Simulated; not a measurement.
What x(Ga) = 0.667, 6 atoms, Imm2 does to AlAs

Consider AlAs in the zinc blende structure (space group F-43m, No. 216; a = 5.674 Å).

The other end (x = 1) is GaAs in the zinc blende structure (space group F-43m, No. 216): 22.66 Å³/atom, gap 0.42 eV.

The change: a fraction x = 0.667 of the Al sites is given to Ga, ordered in a cell of 6 atoms (starting symmetry Imm2) and fully relaxed.

Level of theory: DFT with PBEsol, PAW potentials and a 420 eV plane-wave cutoff, without spin-orbit coupling, earlier PAW set. Settings: 10×10×10 k-points, 0.05 eV Fermi–Dirac smearing.

```tsv
quantity	base	changed	shift
volume per atom	22.84 Å³	22.73 Å³	-0.11 Å³
density	3.70 g/cm³	4.76 g/cm³	+1.06 g/cm³
shortest interatomic distance	2.457 Å	2.450 Å	-0.007 Å
band gap	1.34 eV	0.89 eV	-0.45 eV
gap character (in this cell's own zone, which can be folded)	indirect, Γ to X	direct at Γ	–
electron mass	0.86 mₑ along k, 0.23 mₑ across (at X)	0.053 mₑ along a, 0.056 mₑ along b, 0.056 mₑ along c (at Γ)	–
valence-band top at Γ (three highest levels, from the VBM)	0.00, 0.00, 0.00 eV	0.00, 0.00, -0.01 eV	–
mixing energy	–	+3 meV/atom	–
deviation of the volume from the linear (Vegard-type) interpolation	–	+0.1 %	–
bowing parameter b of this ordering, from Eg = [1−x] Eg[0] + x Eg[1] − b x [1−x]	–	-0.7 eV	–
mean first-shell distances	–	Al–As 2.455 Å (end compound 2.457 Å), Ga–As 2.452 Å (end compound 2.451 Å)	–
```

Final structure:

```
AlGa2As3
1.0
   -2.00285     6.01030     2.83250
    2.00285    -6.01030     2.83250
    2.00285     6.01030    -2.83250
As Al Ga
3 1 2
Direct
  0.74950   0.24950   0.50000
  0.08350   0.25026   0.83325
  0.41701   0.25026   0.16675
  0.99939   0.99939   0.00000
  0.33340   0.00030   0.33310
  0.66719   0.00030   0.66690
```

The negative b comes from a change of band edge: the gap of AlAs is indirect (its direct gap at Γ is 1.91 eV), while those of GaAs and the mixed cell are direct. It isn't the bowing of the direct gap. These are small ordered cells, not random alloys; other orderings at the same x differ. Masses are band curvatures over ±0.01 Å⁻¹ around the edge. Along k means along the line from Γ to the band edge. Whether these cells are dynamically stable was not tested. Labels are those of the standard path for the cell's own space group.
